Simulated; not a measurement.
What Ru on a B site, symmetric start does to BN

Base system: a 24-atom supercell of BN in the zinc blende structure (space group F-43m, No. 216; a = 3.605 Å) at its relaxed geometry.

Modification: one B atom is replaced by Ru, atoms relaxed at fixed cell.

All numbers come from PBEsol, PAW, 420 eV (spin-orbit coupling left out), earlier PAW set. Settings: 6×4×6 k-points, 0.01 eV Fermi–Dirac smearing.

The pressure goes from zero to 35.4 GPa and the gap of the supercell becomes zero (base: 4.29 eV). The total moment of the cell is 0.0 μB and the energy gained by relaxation comes out as 10.35 eV. The largest displacement of a host atom from its site in the perfect cell is 0.47 Å and the shift of the substituted atom off its lattice site is 0.23 Å.

The magnetic state is the one reached from the starting moments; the real material's order can differ, and small cells can't hold many antiferromagnetic ones. The cell is small, so the values are those of an ordered compound at a high defect concentration; dilute-limit values will differ. The mesh was chosen for an insulator and is coarse for the gapless case. The defect started on the symmetric site and kept its symmetry, so it may sit on a saddle. Seeded moments were not kept for Ru on a B site. The defect cell is spin-polarised and ends with 0.0 μB.
